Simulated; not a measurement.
# TlGaTe2: element substitutions

Base system: TlGaTe₂ (space group I4/mcm, No. 140; a = 8.350 Å, c = 6.767 Å).

Each row replaces one element on all its sites; cell and atoms are relaxed.

Computed with PBEsol, scalar-relativistic without spin-orbit coupling, earlier PAW set.

```csv
change,lattice parameter a,band gap,c/a ratio
base,8.350 Å,0.24 eV,0.810
Tl → Cd,7.925 Å,zero,0.848
Te → Se,7.954 Å,0.26 eV,0.803
Tl → In,8.240 Å,zero,0.812
```

Spin-orbit coupling, missing from the scalar runs, can matter with Te and Tl. Stability against distortions was not tested. As relaxed here, CdGaTe2 is a hypothetical phase, not in the database extracts checked. For TlGaSe2 and InGaTe2 in this form, whether it has been made was not checked. The final runs are not spin-polarised. The zero or small gap of TlGaTe2, TlGaSe2 and InGaTe2 can change with the level of theory.
